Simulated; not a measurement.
# Several settings converged on the (110) slab of TiAl (cut from a parent of space group no. 221; 10 atoms in the cell)

```
CELL_PARAMETERS angstrom
      3.16316     0.00000     0.00000
      0.00000     4.47339     0.00000
      0.00000     0.00000    22.94682
ATOMIC_POSITIONS crystal
  Ti 0.00000 0.00000 0.30505
  Al 0.50000 0.50000 0.30505
  Ti 0.00000 0.50000 0.40253
  Al 0.50000 0.00000 0.40253
  Ti 0.00000 0.00000 0.50000
  Al 0.50000 0.50000 0.50000
  Ti 0.00000 0.50000 0.59747
  Al 0.50000 0.00000 0.59747
  Ti 0.00000 0.00000 0.69495
  Al 0.50000 0.50000 0.69495
```

Base method: PBEsol, default PAW files made with PBE (plane waves).

Base settings: basis.ecutwfc = 420 eV; kpoints.mp_grid.grid = 7 5 1; hamiltonian.xc = pbesol; hamiltonian.pseudopotentials = {kind: paw} (the program's default PAW files); scf.occupations.method = gaussian; scf.occupations.width = 0.1 eV.

The count of work is k-points × plane waves × bands × iterations; it is no time. 

**The vacuum**

The mesh stays at the base's, so the ladder's end is converged at best in this setting alone.

Only quantities that move along the ladder and can be compared are tabulated.

```csv
vacuum between outermost atoms (Å),free energy less the last step's (meV/atom),largest difference of a force vector from the last step's (eV/Å),count of work / last
3.0,-149.63,1.029,0.31
4.0,-40.79,0.394,0.37
5.0,-8.66,0.090,0.36
6.0,-1.09,0.009,0.38
7.0,-0.08,0.005,0.41
8.0,0.00,0.002,0.44
10.0,0.00,0.000,0.49
12.0,0.00,0.000,0.54
14.0,0.00,0.000,0.59
17.0,0.00,0.000,0.67
20.0,0.00,0.000,0.74
25.0,0.00,0.000,0.87
30.0,0.00,0.000,1.0
```

Smallest vacuum between outermost atoms (Å) that holds the free energy within 1 meV/atom of the last step, with all finer ones: 7.0, at 0.41 of the last step's count of work; the step before is off by 1.1 meV/atom.

Smallest vacuum between outermost atoms (Å) that holds the forces within 0.01 eV/Å of the last step, with all finer ones: 6.0, at 0.38 of the last step's count of work; the step before is off by 0.090 eV/Å.

**The plane-wave cutoff**

The mesh stays at the base's, so the ladder's end is converged at best in this setting alone.

Only quantities that move along the ladder and can be compared are tabulated.

| basis.ecutwfc | free energy less the last step's (meV/atom) | largest difference of a force vector from the last step's (eV/Å) | count of work / last |
|---|---|---|---|
| 210 eV | 2166.43 | 0.438 | 0.16 |
| 250 eV | 593.95 | 0.078 | 0.18 |
| 295 eV | 100.38 | 0.045 | 0.21 |
| 355 eV | 7.16 | 0.004 | 0.27 |
| 420 eV | 0.80 | 0.000 | 0.35 |
| 505 eV | 0.39 | 0.000 | 0.46 |
| 630 eV | 0.18 | 0.000 | 0.65 |
| 840 eV | 0.00 | 0.000 | 1.0 |

Coarsest basis.ecutwfc that holds the forces within 0.02 eV/Å of the last step, with all finer ones: 355 eV, at 0.27 of the last step's count of work; the step before is off by 0.045 eV/Å.

Coarsest basis.ecutwfc that holds the free energy within 1 meV/atom of the last step, with all finer ones: 420 eV, at 0.35 of the last step's count of work; the step before is off by 7.2 meV/atom.

**The depth of the relaxed slab**

On a (110) slab of TiAl (cut from a parent of space group no. 221; 2 atoms in the cell), and deeper slabs.

In this ladder: relax = atoms; relax.f_tol = 0.02 eV/Å.

Surface energy = (E_slab − N e_bulk)/2A, with e_bulk from the bulk crystal on its finest mesh (286 k-points); errors per atom of slab and bulk, whose meshes differ, grow with N.

The mesh stays at the base's, so the ladder's end is converged at best in this setting alone.

Only quantities that move along the ladder and can be compared are tabulated.

| atoms | surface energy (J/m²) | relaxation steps |
|---|---|---|
| 2 | 1.900 | 1 |
| 4 | 1.795 | 8 |
| 6 | 1.785 | 4 |
| 8 | 1.695 | 6 |

Smallest size that holds the surface energy within 0.05 J/m²: not settled: the last two steps still differ by 0.090 J/m², over half the tolerance, so the ladder does not show it.

On the base run: the starting cell comes from a database of computed structures (which also holds hypothetical and non-ambient phases and stackings), without a prior relaxation at this level. That crystal is cubic TiAl of the CsCl type (B2), not the tetragonal L1₀ phase that TiAl takes at ambient conditions, so the surface energies are those of the B2 structure. The slab is cut from it, and its faces are unrelaxed. Its lattice was rescaled by up to half a per cent. Spin polarisation is off.

Keys are those of the program.
